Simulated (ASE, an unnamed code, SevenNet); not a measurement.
# How well does each level of theory give the enthalpy of formation of L1₀ (CuAu-type) CuAu?

Reference value: -0.093 eV/atom (measured, 320 K, not corrected to a static lattice; as tabulated in Nepal et al. (2019), arXiv:1905.09348).

```
level (code)              value (eV/atom)  difference (eV/atom)
------------------------  ---------------  --------------------
EMT (ASE)                          -0.008                +0.085
SevenNet-l3i5 (SevenNet)           -0.046                +0.047
LDA (unnamed code)                       -0.053                +0.040
PBE (unnamed code)                       -0.052                +0.041
PBE-D3(BJ) (unnamed code)                -0.042                +0.051
rVV10 (unnamed code)                     -0.031                +0.062
r²SCAN (unnamed code)                    -0.054                +0.039
HSE06 (unnamed code)                     -0.094                -0.001
PBE0 (unnamed code)                      -0.088                +0.005
```

LDA, PBE and r²SCAN give only a little more than half of the measured size, while HSE06 and PBE0 come within 0.005 eV/atom of it. The order of these two hybrids can't be told from one measured value at 320 K.

The measured value isn't corrected to a static lattice, so vibrations enter the comparison.  Density-functional levels without +SOC have no spin–orbit coupling, which shifts binding energies of heavy elements. HSE06: hybrids on metals are sensitive to the k mesh and can open a false gap. Each level is taken at its own relaxed cell. The unnamed code's density-functional and Hartree–Fock values are scalar-relativistic unless marked +SOC, with PAW data made under PBE.

Empirical potentials (EMT) are fitted to chosen data, which need not cover the solid at hand: agreement can be built in, and what lay outside the fit can be far off. Machine-learned potentials (SevenNet-l3i5) are trained on DFT data, which may include these solids.

Differences are worked out from the printed values.

The unnamed code is a first-principles code.
